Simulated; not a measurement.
Worked example: self-consistent single point of ZrMnF6 (I4mm, 8 atoms in the cell) in the unnamed code

Computed with PBEsol+U, default PAW files made with PBE (plane waves; the unnamed code).

Input as run:

Unnamed-code input:
```yaml
crystal:
  lattice:
    - [0.000000, 4.126543, 4.126543]
    - [4.126543, 0.000000, 4.126543]
    - [4.126543, 4.126543, 0.000000]
  atoms:
    - { symbol: Zr, position: [0.506058, 0.506058, 0.493942] }
    - { symbol: Mn, position: [0.000000, 0.000000, 0.000000], spin: 4.0 }
    - { symbol: F, position: [0.745000, 0.255000, 0.255000] }
    - { symbol: F, position: [0.255000, 0.745000, 0.745000] }
    - { symbol: F, position: [0.255000, 0.745000, 0.255000] }
    - { symbol: F, position: [0.745000, 0.255000, 0.745000] }
    - { symbol: F, position: [0.255000, 0.255000, 0.745000] }
    - { symbol: F, position: [0.745000, 0.745000, 0.255000] }
basis:
  ecutwfc: 420.0
kpoints:
  mp_grid: { grid: [3, 3, 3] }
hamiltonian:
  xc: pbesol
  pseudopotentials: { kind: paw }
  hubbard:
    sites:
      - { species: Mn, l: d, u_eff: 3.9 }
    projectors: ortho-atomic
magnetization:
  spin_polarized: true
scf:
  occupations: { method: fermi_dirac, width: 0.05 }
output:
  forces: true
  eigenvalues: true
  stress: true
```

Output (repeated stretches shortened):

```
WARN dft: RAYON_NUM_THREADS=1 ignored (pool sized by the plan → 1); use --threads N
Pseudopotentials: kind: paw
Pseudopotential: Zr, paw, valence charge 12
Pseudopotential: Mn, paw, valence charge 15
Pseudopotential: F, paw, valence charge 7
Crystal: 8 atoms, lattice volume = 140.536 Å³
Basis set: ecut = 420 eV, 2733 PW (Γ), exchange–correlation on 80×80×80 points (8 copies of the dense FFT grid, shifted against one another)
Bands: 45, of which v1, the nominal top of the filled ones, is band 35 counted from 1 (34 counted from 0)
Symmetry: 8 space group operations
Space group: I4mm (ITA 107), of the structure as read, at distance tolerance 5.2e-5 Å
Magnetic group: BNS 107.227 (UNI 887), of the structure as read, at distance tolerance 5.2e-5 Å
k-points: 6 of 27 (time reversal used)
PAW frozen core: Zr, regenerated for the run's functional, and the local potential with it
PAW frozen core: Mn, regenerated for the run's functional, and the local potential with it
PAW frozen core: F, regenerated for the run's functional, and the local potential with it
Initial density: superposition of atomic densities (chi_scale 0.1, normalization cell, long waves kept (reshape's long-wave potential 0.02 eV rms))
Starting moments: Σ|m| = 4 μB on 1 of 8 sites
Initial wavefunctions: pseudopotential atomic-orbital guess
Eigensolver: davidson
Functional: x = pbesol(κ = 0.804, μ = 0.12345679012345678), c = pbesol(β = 0.046)
SCF iter   1: F=—  HF=-12826.186308 eV  |F-HF|=—  |Δ(HF+E_count)|=         —  Δρ=3.25e-1 (↑1.27e-1 ↓3.25e-1)  dr2=3.04e2  dr2_m=1.47e1  M=1.729 μB ∫|m|=1.739 μB  β_m=0.30  ethr=3.10e-3  ⟨swp⟩=6.6  Hψ=2110  notcnv=0
all-band conjugate gradients solve this SCF's bands
preconditioner: auto → none
SCF iter   2: F=—  HF=-12809.075926 eV  |F-HF|=—  |Δ(HF+E_count)|=    1.71e1  Δρ=9.33e-2 (↑5.09e-2 ↓9.33e-2)  dr2=9.80e0  dr2_m=3.20e0  M=5.000 μB ∫|m|=5.001 μB  β_m=1.00  ethr=3.10e-3  ⟨swp⟩=4.3  Hψ=1595  notcnv=0  defer=31
preconditioner: auto → Resta (q_TF=auto, 2.423 Å⁻¹)
spin=Collinear: Resta preconditioning applied to the charge; magnetization (m = ρ↑ − ρ↓) channel mixes plain (no charge-response kernel on spin).
   [... lines left out ...]
SCF iter  10: F=—  HF=-12808.264470 eV  |F-HF|=—  |Δ(HF+E_count)|=   7.48e-4  Δρ=4.66e-5 (↑4.66e-5 ↓3.80e-5)  dr2=7.83e-6  dr2_m=7.84e-7  M=5.000 μB ∫|m|=5.006 μB  β_m=0.93  ethr=3.42e-7  ⟨swp⟩=2.0  Hψ=784  notcnv=0  defer=42
SCF iter  11: F=—  HF=-12808.264496 eV  |F-HF|=—  |Δ(HF+E_count)|=   2.63e-5  Δρ=3.46e-5 (↑3.38e-5 ↓3.46e-5)  dr2=4.08e-6  dr2_m=5.42e-9  M=5.000 μB ∫|m|=5.006 μB  β_m=0.77  ethr=1.14e-8  ⟨swp⟩=2.0  Hψ=846  notcnv=0  defer=42
SCF iter  12: F=—  HF=-12808.264496 eV  |F-HF|=—  |Δ(HF+E_count)|=   4.02e-7  Δρ=8.11e-6 (↑8.11e-6 ↓7.83e-6)  dr2=2.65e-7  dr2_m=1.55e-9  M=5.000 μB ∫|m|=5.006 μB  β_m=0.86  ethr=5.92e-9  ⟨swp⟩=2.2  Hψ=810  notcnv=0  defer=42
SCF iter  13: F=-12808.264496 eV  HF=-12808.264496 eV  |F-HF|=1.51e-8  |Δ(HF+E_count)|=   5.13e-7  Δρ=1.38e-6 (↑1.38e-6 ↓1.06e-6)  dr2=8.67e-9  dr2_m=3.23e-10  M=5.000 μB ∫|m|=5.006 μB  ethr=1.45e-10  ⟨swp⟩=11.4  Hψ=2364  notcnv=0
SCF 1 converged in 13 iterations: F = -12808.264496 eV  dr2 = 8.67e-9
SCF converged after 13 iterations
Magnetization: 5.0000 μB (37.0000 up, 32.0000 down)
Absolute magnetization: 5.0058 μB (∫|ρ↑−ρ↓|, with the PAW one-centre terms)
Spin contamination: 0.0038 ħ² per cell (⟨S²⟩ above its minimum at these occupations)
Per-site moments (μB) at R_I (Å): [(0.015240103879281259, 0.8134536609424498), (4.234193016110577, 0.8681214836250001), (0.01921621427956837, 0.834332442955239), (0.01921621427956827, 0.834332442955239), (0.019216214279568326, 0.834332442955239), [...]
Free energy (F): -12808.264496 eV
Harris-Foulkes:  -12808.264496 eV  (|F-HF|=1.51e-8)
Internal energy: -12808.264496 eV  (E = F + TS)
E sigma→0 (E₀):  -12808.264496 eV
Fermi energy:    3.998869 eV
--- Per-component energies (eV) ---
  E_band       = -957.505638
  E_kinetic    = 1864.236699
  E_local      = -8738.270302  (includes V_loc(G=0)·N_el)
  E_nonlocal   = 777.481488
  E_hartree    = 3434.790330
  E_xc         = -739.032785
  E_vxc        = -935.493989  (∫ρ·V_xc dr)
  E_hubbard    = 0.428543  (on-site DFT+U / exact-exchange correction)
  E_vhub       = -9.266070  (the Hubbard potential's part of the band-sum identity)
  E_paw        = -5340.212208  (= ΣΔE_a)
  E_vpaw       = -785.786256  (= ΣTr[D̂ρ^β])
  E_aug_tail   = 0.012274  (compensation charges beyond the density's cutoff)
  E_ewald      = -4068.288562
  E_core_change = 0.590027  (= ΣΔE_core)
  E_smearing   = -0.000000  (= −TS)
  E_closure    = 0.000000  (closes the sum)
  Σ components = -12808.264496   (vs F -12808.264496, Δ=0.00e0)
--- Forces (eV/Å), atoms counted from 1 ---
  atom   1  Zr     0.00000000     0.00000000    -1.24259676
  atom   2  Mn     0.00000000     0.00000000     0.29959947
  atom   3  F      0.39590414     0.00000000     0.02481485
  atom   4  F     -0.39590414     0.00000000     0.02481485
  atom   5  F      0.00000000     0.39590414     0.02481485
  atom   6  F      0.00000000    -0.39590414     0.02481485
  atom   7  F      0.00000000     0.00000000     0.72067035
  atom   8  F     -0.00000000     0.00000000     0.12309930
  max |Σ_I F_I| component: 3.18e-5 eV/Å
   [... lines left out ...]
       -0.794406       0.000000       0.000000
        0.000000      -0.794406       0.000000
        0.000000      -0.000000      -0.386379
  P = ⅓ Tr σ = -0.6584 GPa (-6.584 kbar)
  The stress holds the Pulay correction. Without it, at fixed plane waves, as pw.x and ABINIT print it: P = -1.2145 GPa
--- Band table (eV; the first three rows and the last of 12) ---
  k-point 0 ↑: bands = ["-77.2681", "-46.4399", "-46.1599", "-46.1597", "-46.1597", "-25.0687", "-25.0179", "-25.0179", "-20.3540", "-20.1894", "-20.1602", "-19.3178", "-19.3178", "-19.2444", "-4.2114", "-4.1742", "-3.9348", "-2.9787", "-2.9787", [...]
  k-point 1 ↑: bands = ["-77.2681", "-46.4400", "-46.1599", "-46.1597", "-46.1597", "-25.0723", "-25.0230", "-25.0197", "-20.2502", "-20.1696", "-20.1502", "-19.4259", "-19.3298", "-19.2677", "-3.8703", "-3.8047", "-3.5113", "-2.7837", "-2.7763", [...]
  k-point 2 ↑: bands = ["-77.2681", "-46.4401", "-46.1599", "-46.1597", "-46.1597", "-25.0696", "-25.0223", "-25.0188", "-20.3142", "-20.1813", "-20.1542", "-19.3687", "-19.3199", "-19.2451", "-4.2165", "-4.1575", "-3.6163", "-3.0081", "-2.6588", [...]
  k-point 5 ↓: bands = ["-72.1764", "-46.4186", "-41.1593", "-41.1590", "-41.1590", "-25.0440", "-24.9959", "-24.9904", "-20.2159", "-20.1182", "-20.0946", "-19.3461", "-19.2463", "-19.1985", "-3.9063", "-3.4190", "-2.9594", "-2.4208", "-2.3200", [...]
Occupation matrices written to occupation_matrices
```

The run converged in 13 iterations.

The starting cell comes from a database of computed structures (which also holds hypothetical and non-ambient phases and stackings), without a prior relaxation at this level. Its lattice was rescaled by up to half a per cent. One atom was moved a little off its site on purpose. With one magnetic atom in the cell only a parallel order is possible. With U or open f shells several self-consistent states can exist. Forces in this geometry exceed 1 eV/Å. The unnamed code's pressure includes its estimate of the finite-basis (Pulay) stress. Without the estimate this run gives -1.21 GPa.

These are the values that this program gave, and no reference: magnets with a U can end in a higher state.
